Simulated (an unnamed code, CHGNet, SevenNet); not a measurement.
# LiZnPS₄ (I-4, No. 82): properties by level of theory

```csv
level (code),lattice parameter a (Å),c axis length (Å)
CHGNet 0.3.0 (CHGNet),(withheld),(withheld)
SevenNet-l3i5 (SevenNet),5.811,(withheld)
PBEsol (unnamed code),5.729,8.876
```

### Question
What belongs in the gaps?

### Answer

- CHGNet 0.3.0 (CHGNet), lattice parameter a (Å): 5.740
- CHGNet 0.3.0 (CHGNet), c axis length (Å): 9.307
- SevenNet-l3i5 (SevenNet), c axis length (Å): 9.109

The unnamed code's density-functional and Hartree–Fock values are scalar-relativistic unless marked +SOC, with PAW data made under PBE.

The computed numbers hold no vibrational or temperature effects.

The unnamed code is a first-principles code.
